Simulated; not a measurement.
Take SnS2 in the CdI2 type structure (space group P-3m1, No. 164; a = 3.6609 Å, c = 5.9642 Å; layered, stacked along the Cartesian z axis) as the base.

Now apply this change: an isotropic linear strain of −1.71 %; the atoms relax in the strained cell.

The values are results of r2SCAN+rVV10 (plane waves to 500 eV, PAW, without spin-orbit coupling), not measurements.

Base, band edges from the VBM (valence, conduction): K -1.31, 2.43; H -0.36, 3.40; M -0.30, 1.98; L -0.60, 1.81; A -0.24, 3.43; Γ 0.00, 2.37 eV.

Q: Give the band edges at the high-symmetry points of the new zone, measured from its valence-band maximum.

A: 
| point | valence edge (eV) | conduction edge (eV) |
|---|---|---|
| Γ | -0.03 | 2.63 |
| M | -0.27 | 2.10 |
| K | -1.55 | 2.31 |
| A | -0.15 | 3.82 |
| L | -0.66 | 1.84 |
| H | -0.39 | 3.50 |

The gap is 1.77 eV, indirect, K–Γ (73 % along) → L–M (33 % along).

Whether these cells are dynamically stable was not tested.

The program is a code for electronic structure.
